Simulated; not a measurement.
Start from KZnF₃ in the cubic perovskite structure (space group Pm-3m, No. 221).

```
CELL_PARAMETERS angstrom
      4.12746     0.00000     0.00000
      0.00000     4.12746     0.00000
      0.00000     0.00000     4.12746
ATOMIC_POSITIONS crystal
  K  0.00000 0.00000 0.00000
  Zn 0.50000 0.50000 0.50000
  F  0.50000 0.00000 0.50000
  F  0.00000 0.50000 0.50000
  F  0.50000 0.50000 0.00000
```

Cartesian axes are those of the cell as printed.

Calculations: PBE (PAW; 420 eV plane waves; without spin-orbit coupling).

Modification: compressive biaxial strain of 2.00 % in the plane normal to [111], as in epitaxy on a mismatched substrate; the out-of-plane cell vector and the atoms relax.

Problem. What does the calculation give for the out-of-plane strain after the change?

Solution. The out-of-plane strain amounts to +1.81 %.

No phonon test of stability was made. Many cubic perovskites are stable only at high temperature; tilts and polar distortions were not tested.
